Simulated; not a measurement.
## A computed series for ZnCu2SnSe4: point defects

Start from an 8-atom supercell of ZnCu$_{2}$SnSe$_{4}$ (space group I-4, No. 82) at its relaxed geometry.

```xyz
8
Lattice="-2.8495 2.8495 5.6911 2.8495 -2.8495 5.6911 5.6990 0.0000 0.0000" Properties=species:S:1:pos:R:3 pbc="T T T"
Cu     0.0000     0.0000     0.0000
Cu     2.8495     0.0000     8.5367
Zn     2.8495     0.0000     2.8456
Sn     0.0000     0.0000     5.6911
Se     1.4764     1.5207     4.2125
Se     4.2226    -1.5207     4.2125
Se     1.5207    -1.4764     7.1698
Se     4.1783     1.4764     7.1698
```

One neutral defect a cell, atoms relaxed at fixed cell.

Method: r2SCAN, no spin-orbit coupling, earlier PAW set.

| variant | pressure | largest displacement of a host atom from its site in the perfect cell |
|---|---|---|
| perfect supercell | 0.0 GPa | – |
| Cu interstitial (started 2.35 Å from the nearest host atom) | 5.7 GPa | 0.31 Å |
| Sn on a Zn site (antisite) | 5.0 GPa | 0.65 Å |
| Sn vacancy | -2.3 GPa | 0.20 Å |
| Sn on a Cu site (antisite) | … | … |

**Question.** What belongs in the blanks?

**Answer.** 
- Sn on a Cu site (antisite), pressure: 6.0 GPa
- Sn on a Cu site (antisite), largest displacement of a host atom from its site in the perfect cell: 0.85 Å

In so small a cell the defect repeats every few ångströms: this is an ordered compound, not a dilute defect. The mesh was chosen for an insulator and is coarse for defect cells without a gap, such as those with an odd number of electrons (Cu interstitial, Sn on a Cu site). All final runs are without spin polarisation.
